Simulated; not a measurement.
LaCo$_{2}$B$_{2}$ (space group I4/mmm, No. 139; non-magnetic)

```xyz
5
Lattice="-1.7789 1.7789 5.0652 1.7789 -1.7789 5.0652 1.7789 1.7789 -5.0652" Properties=species:S:1:pos:R:3 pbc="T T T"
La     0.0000     0.0000     0.0000
Co     0.0000     1.7789     2.5326
Co     1.7789     0.0000     2.5326
B      0.0000     0.0000     6.7485
B      0.0000     0.0000     3.3820
```

Calculations: plane-wave PAW DFT at the PBEsol level (unnamed code 420 eV), scalar-relativistic without spin-orbit coupling. Γ-centred 16×16×16 mesh, Fermi–Dirac width 0.05 eV.

```yaml
volume_per_atom: 12.82 Å³
density: 7.21 g/cm³
band_gap: zero
total_energy: -3331.037 eV/atom (σ→0; compares only within this code and set-up)
```

No phonon test of stability was made. Starting moments died away, wholly or in part, for the base; another magnetic solution may exist. All final runs are without spin polarisation. An odd electron count without spin: LaCo2B2.
